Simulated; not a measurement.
Base system: MoSe2 in the 2H-MoS2 type structure (space group P6_3/mmc, No. 194; a = 3.305 Å, c = 13.096 Å; layered, stacked along the Cartesian z axis).

Method: r2SCAN+rVV10 (PAW, no spin-orbit coupling).

For the base:

| Item | Value |
|---|---|
| Smallest direct gap | 1.49 eV |
| Band gap | 0.98 eV |
| c/a ratio | 3.962 |
| Hole mass | 1.2 mₑ along c, 0.83 mₑ across (at Γ) |

Now apply this change: cell and atoms relaxed at a pressure of 9 GPa.

How does this affect the smallest direct gap?

The smallest direct gap grows by 0.17 eV to 1.66 eV.

Estimate the effect on the band gap.

The band gap drops by 0.42 eV to 0.56 eV.

What does the calculation give for the c/a ratio after the change?

The c/a ratio shrinks by 0.189 (3.962 → 3.773).

What does the calculation give for the hole mass after the change?

The hole mass becomes 2.1 mₑ along c, 0.52 mₑ across (at Γ) (base: 1.2 mₑ along c, 0.83 mₑ across (at Γ)).

Load acts through the strain it causes; cell and atoms are relaxed under it. Masses are band curvatures over ±0.01 Å⁻¹ around the edge. No phonon test of stability was made. No other phases were tried under pressure.
